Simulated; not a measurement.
Band gap of SrZrSe3 (model structure, from the cubic perovskite type, Pm-3m, No. 221) at several levels of theory

No measured value is used here.

```json
[
 {"level (code)": "LDA", "value (eV)": "0.00"},
 {"level (code)": "PBE+SOC", "value (eV)": "0.00"},
 {"level (code)": "PBEsol+SOC", "value (eV)": "0.00"},
 {"level (code)": "HSE06", "value (eV)": "[?]"}
]
```

Q: Complete the blanks.

A: 
- HSE06, value (eV): 0.59

Computed values are for a static lattice. Spin–orbit coupling is included only where a level's name says +SOC; with heavier elements it mostly lowers gaps and can invert bands. A gap of zero means that the bands touch or overlap; how far they overlap is not shown.  HSE06: PBE+SOC has no gap here, and a hybrid on a coarse mesh can open a false one (the HSE06 run used 6×6×6 k-points). Values are at the PBEsol cell. Cutoffs and k meshes differ between the levels. The program's density-functional and Hartree–Fock values are scalar-relativistic unless marked +SOC, with PAW data made under PBE.

A model structure was made by putting elements into a prototype or built by hand; it is no filed structure, need not be a known phase, and can be a saddle point held by its symmetry.
